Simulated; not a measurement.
Base system: GaS in the beta-GaS type structure (space group P6_3/mmc, No. 194; a = 3.591 Å, c = 15.450 Å; layered, stacked along the Cartesian z axis). Axes: x lies along a and z along c of the hexagonal cell.

The values are results of PBE-D3(BJ), PAW, 420 eV (spin-orbit coupling left out), earlier PAW set, not measurements.

Base values:

Band gap: 1.56 eV
Hole mass: 0.15 mₑ along c, 2.6 mₑ across (at Γ)
Valence-band top at Γ: 0.00, -1.42, -1.42 eV

Perturbation: a pure shear with ε_xz = ε_zx = 0.0155; the atoms relax in the strained cell.

Problem. Estimate the effect on the band gap.

Solution. The band gap shrinks by 0.01 eV, from 1.56 eV to 1.55 eV.

Problem. How does this affect the stress?

Solution. The stress (xx, yy, zz, yz, xz, xy; compression positive) amounts to (-0.02, 0.03, 0.07, 0.00, -0.27, 0.00) GPa.

Problem. Estimate the effect on the hole mass.

Solution. The hole mass changes from 0.15 mₑ along c, 2.6 mₑ across (at Γ) to 2.8 mₑ along x, 2.5 mₑ along y, 0.15 mₑ along z (at Γ).

Problem. Estimate the effect on the valence-band top at Γ.

Solution. The valence-band top at Γ (three highest levels, from the VBM) goes from 0.00, -1.42, -1.42 eV to 0.00, -1.42, -1.43 eV.

Masses are band curvatures over ±0.01 Å⁻¹ around the edge. No phonon test of stability was made.
